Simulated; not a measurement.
Method: PBE (plane waves to 420 eV, PAW).

Electrostatic potential energy of an electron, averaged over planes parallel to the surface, in eV from the Fermi level, for a constructed model of the (111) surface of fcc Ag, a layer of Mo in place of the second plane (bottom of the slab: a bare face, its two planes held):

```csv
z (Å),V (eV)
3.86,4.43
4.16,4.43
4.45,4.43
4.75,4.43
5.05,4.42
5.34,4.40
5.64,4.37
5.94,4.30
6.23,4.16
6.53,3.85
6.83,3.18
7.12,1.68
7.42,-2.21
7.72,-7.51
8.02,-11.27
8.31,-11.78
8.61,-8.87
8.91,-3.88
9.20,0.27
9.50,0.82
9.80,-2.24
10.09,-7.39
10.39,-11.28
10.69,-12.04
10.98,-9.33
11.28,-4.37
11.58,0.04
11.88,0.95
12.17,-1.70
12.47,-6.80
12.77,-10.94
13.06,-12.04
13.36,-9.66
13.66,-4.82
13.95,-0.19
14.25,1.01
14.55,-1.38
14.84,-6.46
15.14,-10.76
15.44,-12.10
15.73,-9.97
16.03,-5.32
16.33,-0.87
16.62,-0.20
16.92,-3.97
17.22,-11.99
17.52,-19.39
17.81,-21.57
18.11,-17.42
18.41,-9.23
18.70,-2.35
19.00,-0.13
19.30,-2.28
19.59,-7.14
19.89,-11.09
20.19,-12.03
20.48,-9.57
20.78,-4.67
21.08,0.12
21.38,2.32
21.67,3.23
21.97,3.66
22.27,3.87
22.56,3.97
22.86,4.02
23.16,4.04
23.45,4.05
23.75,4.06
24.05,4.06
24.34,4.07
```

Slab: 6 atoms, 12.1 Å thick at the start with caps and adatoms (thin: gaps and levels are the slab's own); k 15x15x1, smearing 0.1 eV, dipole-corrected; 2 atoms held, the rest relaxed; start symmetry kept, larger cells not searched; no spin, no spin-orbit, no U. In PBE it lies 0.16 eV a 1x1 cell over the lowest computed structure of the same composition (a layer of Mo in place of the third plane).

Task: The surface cell has an area of 7.45 Å². What dipole along the normal does the step between the two vacuum levels imply?

Result: the top vacuum level lies 0.36 eV below the bottom one; p = −ε₀ A ΔV (ε₀ = 0.005526 e/(V·Å)) gives 0.02 e·Å a cell.
